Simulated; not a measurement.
## Step by step: energy of one form of C over another

This concerns the energy of one form of C over another. The value is E(A) − E(B), in meV per atom.

A: C (Pn-3m), 24 atoms in the cell; this is a structure built by hand that this text hasn't matched to a measured one.
```yaml
crystal:
  lattice:
    - [6.09110, 0.00000, 0.00000]
    - [0.00000, 6.09110, 0.00000]
    - [0.00000, 0.00000, 6.09110]
  atoms:
    - { symbol: C, position: [0.58665, 0.75000, 0.91335] }
    - { symbol: C, position: [0.58665, 0.91335, 0.75000] }
    - { symbol: C, position: [0.75000, 0.58665, 0.91335] }
    - { symbol: C, position: [0.75000, 0.91335, 0.58665] }
    - { symbol: C, position: [0.91335, 0.58665, 0.75000] }
    - { symbol: C, position: [0.91335, 0.75000, 0.58665] }
    - { symbol: C, position: [0.08665, 0.25000, 0.58665] }
    - { symbol: C, position: [0.08665, 0.41335, 0.75000] }
    - { symbol: C, position: [0.25000, 0.08665, 0.58665] }
    - { symbol: C, position: [0.25000, 0.41335, 0.91335] }
    - { symbol: C, position: [0.41335, 0.08665, 0.75000] }
    - { symbol: C, position: [0.41335, 0.25000, 0.91335] }
    - { symbol: C, position: [0.08665, 0.58665, 0.25000] }
    - { symbol: C, position: [0.08665, 0.75000, 0.41335] }
    - { symbol: C, position: [0.25000, 0.58665, 0.08665] }
    - { symbol: C, position: [0.25000, 0.91335, 0.41335] }
    - { symbol: C, position: [0.41335, 0.75000, 0.08665] }
    - { symbol: C, position: [0.41335, 0.91335, 0.25000] }
    - { symbol: C, position: [0.58665, 0.08665, 0.25000] }
    - { symbol: C, position: [0.58665, 0.25000, 0.08665] }
    - { symbol: C, position: [0.75000, 0.08665, 0.41335] }
    - { symbol: C, position: [0.75000, 0.41335, 0.08665] }
    - { symbol: C, position: [0.91335, 0.25000, 0.41335] }
    - { symbol: C, position: [0.91335, 0.41335, 0.25000] }
```

B: C (diamond, Fd-3m), 2 atoms in the cell. Conventional cell: a = b = c = 3.5716 Å, α = β = γ = 90.00°.

Method: PAW, neutral cells at 0 K with nuclei at rest, on structures from PBE. The program runs with its PAW set soft_1. Other levels take these structures. The lattices are those relaxed with PBE, so at other levels the solids can be strained, which adds to the spread. Larger cells are relaxed from a start prepared with the learned potential CHGNet, on a coarser mesh till forces fall under 0.03 eV/Å, which some starts already meet. A dispersion term (D3(BJ), or D4 for r2SCAN) was computed beside these levels and is taken off wherever the name lacks it. Space groups of crystals are read within 0.01 Å. No phonons were computed, so the higher form may be unstable once its symmetry is let go.

Total energies of the cells in eV, at zero smearing width. They compare only within one column; the weights balance every element.

```csv
cell,atoms,weight,PBE,PBEsol
A: C (Pn-3m),24,+1,-6016.85686,-5915.09063
B: C (diamond),2,−12,-501.61477,-493.33400
```

PBE: (-6016.85686) − 12 × (-501.61477) = 2.520 eV; dividing by 24 atoms gives 105 meV/atom.

PBEsol: (-5915.09063) − 12 × (-493.33400) = 4.917 eV; dividing by 24 atoms gives 205 meV/atom.

What follows from the PBE value: Against the thermal energy at 300 K, k_BT = 25.9 meV, the difference of 105.0 meV per atom is 4.1 k_BT. To turn the order at 1000 K, where k_BT = 86.2 meV, the higher one would need 1.2 k_B per atom more entropy.
